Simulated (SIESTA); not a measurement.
Worked example: self-consistent single point of SnO2 (Cmm2, 6 atoms in the cell) in SIESTA.

Method: GGA PBE, numerical atomic orbitals TZDP, PseudoDojo PBE standard norm-conserving potentials (rewritten from UPF to PSML) (SIESTA 5.4.2).

```yaml
crystal:
  lattice:
    - [4.72578, 0.00000, 0.00000]
    - [0.00000, 4.72578, 0.00000]
    - [0.00000, 0.00000, 3.18043]
  atoms:
    - { symbol: Sn, position: [0.00000, 0.00000, 0.01572] }
    - { symbol: Sn, position: [0.50000, 0.50000, 0.50000] }
    - { symbol: O, position: [0.30700, 0.30700, 0.00000] }
    - { symbol: O, position: [0.80700, 0.19300, 0.50000] }
    - { symbol: O, position: [0.19300, 0.80700, 0.50000] }
    - { symbol: O, position: [0.69300, 0.69300, 0.00000] }
```

Reference input (self-consistent single point, DFT, GGA PBE, numerical atomic orbitals DZP, PseudoDojo PBE standard norm-conserving potentials (rewritten from UPF to PSML)): XC.functional = GGA; XC.authors = PBE; potentials = PseudoDojo PBE standard; PAO.BasisSize = DZP; PAO.EnergyShift = 0.01 Ry; MeshCutoff = 350 Ry; kgrid.MonkhorstPack = 2 2 3; OccupationFunction = FD; ElectronicTemperature = 0.01 eV; MaxSCFIterations = 150; SCF.Mixer.Method = Pulay; SCF.Mixer.Weight = 0.25. This run's input differs from it in these lines:

```diff
@@ -28,3 +28,3 @@
 XC.authors                   PBE
-PAO.BasisSize                DZP
+PAO.BasisSize                TZDP
 PAO.EnergyShift              0.01 Ry
```

Output (repeated stretches shortened):

```
reinit: Reading from file input.fdf

reinit: System Name: SnO2
reinit: System Label: SnO2

POLgen: Polarization orbital for state 2p
Split-norm parameter is too small, (degenerate 2nd zeta):   0.150000
stopping program

Stopping Program from Node:    0
Stopping Program from Node:    0
```

The program stopped before any SCF iteration, while generating the basis. TZDP asks for a second zeta of oxygen's polarization orbital, which DZP doesn't, and the split norm of 0.15 was too small to build it.

The starting cell has typed, rounded lattice constants, without a prior relaxation at this level. Its lattice was rescaled by up to half a per cent. One atom was moved a little off its site on purpose.
